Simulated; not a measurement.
# SiH3 on the 1x1 (101) surface of tetragonal HfO2 (a metastable polymorph) (cut with top plane O), one in a 2x1 cell, started at the site 'top Hf'

Host crystal: tetragonal HfO2, with a band gap (PBE, scalar-relativistic without spin-orbit coupling).

The numbers are results of r2SCAN, at the PBE geometry and the start's symmetry (plane waves to 500 eV, PAW), not measurements.

Model: 40-atom slab, 7.6 Å thick at the start under the adsorbate (thin: gaps and levels are the slab's own), 3x3x1 mesh, Fermi-Dirac 0.01 eV, dipole correction, single point; no symmetry held, on the structure that PBE left; spin-polarised, ending with about 1.0 μB a cell; orders that need a larger cell were not tried, no spin-orbit, no U, no dispersion correction. The program's check for a lower electronic state was not made. At the end it is bonded to Hf + O. In PBE it is, or lies within 0.03 eV of, the lowest of the starts that converged; the order may differ at this level.

* **energy of the end state, in which the adsorbate broke or entered a bond of the host, against SiH4(g) − ½ H2(g) at the same level**: 0.33 eV
* **change of the step from the bottom to the top vacuum level, against the clean slab**: 0.17 eV
* **height of the binding atom over the mean of the host atoms within 0.3 Å of the top one**: 1.032 Å
* **magnetic moment of the cell**: 1.00 μB
* **note**: in the relaxation the adsorbate left its starting site by 2.4 Å

A negative adsorption energy means that the adsorbate is more stable on the surface than in its reference.
